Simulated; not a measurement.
Take Ag₂S in the anti-fluorite structure (space group Fm-3m, No. 225; a = 6.191 Å; a model cell, its experimental status unchecked) as the base. Axes: x, y, z lie along the cube axes.

Calculations: unnamed code, r2SCAN, PAW, cutoff 500 eV, no spin-orbit coupling.

Before the change:

- Pressure = 0.0 GPa
- Band gap = zero
- Shortest interatomic distance = 2.681 Å

One thing is altered: uniaxial strain ε_yy = +1.24 %, all other strain components held at zero, atoms relaxed at fixed cell.

**Question.** Estimate the effect on the energy relative to the base.

**Answer.** The energy increases by 0.7 meV/atom.

**Question.** What does the calculation give for the pressure after the change?

**Answer.** The pressure (mean of the normal stresses, compression positive) goes from zero to -0.9 GPa.

**Question.** Estimate the effect on the band gap.

**Answer.** The band gap is still zero.

**Question.** How does this affect the shortest interatomic distance?

**Answer.** The shortest interatomic distance goes up by 0.011 Å to 2.692 Å.

A case with no gap was solved on a k-mesh chosen for an insulator, which is coarse for it. No phonon test of stability was made. All final runs are without spin polarisation. This is not the structure that Ag2S has at room temperature and ambient pressure. A zero or small gap of Ag2S can be the functional's error rather than a property of the material.
